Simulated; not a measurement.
Abridged output:

```
Pseudopotential: Na, paw, valence charge 9
Pseudopotential: Nb, paw, valence charge 13
Pseudopotential: O, paw, valence charge 6
Crystal: 5 atoms, lattice volume = 61.361 Å³
Basis set: ecut = 420 eV, 1213 PW (Γ), exchange–correlation on 54×54×54 points (8 copies of the dense FFT grid, shifted against one another)
Bands: 25, of which v1, the nominal top of the filled ones, is band 20 counted from 1 (19 counted from 0)
Symmetry: 48 space group operations
k-points: 35 of 512
Functional: x = pbesol(κ = 0.804, μ = 0.12345679012345678), c = pbesol(β = 0.046)
SCF iter   1: F=—  HF=-7658.880138 eV  |F-HF|=—  |Δ(HF+E_count)|=         —  Δρ=1.65e-2  dr2=1.43e-1  ethr=1.77e-3  ⟨swp⟩=6.0  Hψ=3992  notcnv=0
SCF iter   2: F=—  HF=-7658.850890 eV  |F-HF|=—  |Δ(HF+E_count)|=   2.92e-2  Δρ=5.55e-3  dr2=1.77e-2  ethr=3.59e-4  ⟨swp⟩=2.1  Hψ=1614  notcnv=0  defer=26
SCF 1 converged in 9 iterations: F = -7658.847388 eV  dr2 = 4.34e-11
SCF converged after 9 iterations
Free energy (F): -7658.847388 eV
Internal energy: -7658.847388 eV  (E = F + TS)
E sigma→0 (E₀):  -7658.847388 eV
Fermi energy:    8.162695 eV
--- Forces (eV/Å), atoms counted from 1 ---
  atom   1  Na    -0.00000000     0.00000000     0.00000000
  atom   2  Nb     0.00000000    -0.00000000    -0.00000000
  atom   3  O      0.00000000     0.00000000     0.00000000
  atom   4  O      0.00000000    -0.00000000     0.00000000
  atom   5  O      0.00000000    -0.00000000    -0.00000000
--- Stress (GPa, compression-positive) ---
        0.002308       0.000000       0.000000
        0.000000       0.002308       0.000000
        0.000000       0.000000       0.002308
  P = ⅓ Tr σ = 0.0023 GPa (0.023 kbar)
```

Problem. What was computed, and what are the main results?

Solution. NaNbO3, 5 atoms in the cell, with the program, PBEsol, PAW, cutoff 420 eV, no spin-orbit coupling. The last SCF converged to F = -7658.847388 eV, or -1531.7695 eV per atom, at a pressure of 0.00 GPa. The total energy compares only with runs of the same code, potentials and settings.

No phonon test of stability was made. The cell is NaNbO3 in the cubic perovskite structure (space group Pm-3m, No. 221; a model cell). Many cubic perovskites are stable only at high temperature; tilts and polar distortions were not tested.
